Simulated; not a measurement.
Functionals compared on the (110) surface of rock-salt HfC in its 1x1 cell (cut with top plane C + Hf, bottom plane C + Hf), outermost plane spacing 1.64 Å in the ideal cut, in the program (plane waves, PAW). The structure was relaxed with PBE; the other rows are single points on it, each with its references at the same level. Cutoff 420 eV (500 eV for r2SCAN).

Slab: 14 atoms, C7Hf7, 9.9 Å thick at the start (thin: gaps and levels are the slab's own); k 11x8x1, smearing 0.1 eV, dipole-corrected; all atoms relaxed; held to the start's symmetry, so lower structures may exist; no spin, no spin-orbit, no U. These notes are the PBE run's.

```
functional  surface energy (J/m²)  work function of the top face (eV)  rough cost of the single point
----------  ---------------------  ----------------------------------  ------------------------------
PBE                          3.57                                3.68                               –
LDA                          3.99                                4.03   very roughly 2.7 core-minutes
PBEsol                       3.85                                3.76        roughly 2.8 core-minutes
RPBE                         3.36                                3.51   around 3 core-minutes (rough)
r2SCAN                        ___                                 ___     very roughly 5 core-minutes
```

Q: Fill in the missing entries.

A: 
- r2SCAN, surface energy (J/m²): 3.85
- r2SCAN, work function of the top face (eV): 3.70

The program is an electronic-structure code.
